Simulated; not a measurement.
# Cd in the hcp (Mg type) structure (space group P6_3/mmc, No. 194)

```cif
data_Cd2
_chemical_formula_sum 'Cd2'
_space_group_name_H-M_alt 'P 1'
_space_group_IT_number 1
_cell_length_a 3.01606
_cell_length_b 3.01606
_cell_length_c 5.81912
_cell_angle_alpha 90.000
_cell_angle_beta 90.000
_cell_angle_gamma 120.000
loop_
_space_group_symop_operation_xyz
  'x, y, z'
loop_
_atom_site_label
_atom_site_type_symbol
_atom_site_fract_x
_atom_site_fract_y
_atom_site_fract_z
_atom_site_occupancy
Cd1 Cd 0.66667 0.33333 0.75000 1
Cd2 Cd 0.33333 0.66667 0.25000 1
```

All numbers come from PBE, spin-orbit coupling left out. Γ-centred 18×18×8 mesh, Fermi–Dirac width 0.05 eV.

* **Volume per atom**: 22.92 Å³
* **Density**: 8.14 g/cm³
* **Band gap**: zero
* **Total energy**: -8254.454 eV/atom (σ→0; compares only within this code and set-up)

No phonon test of stability was made.
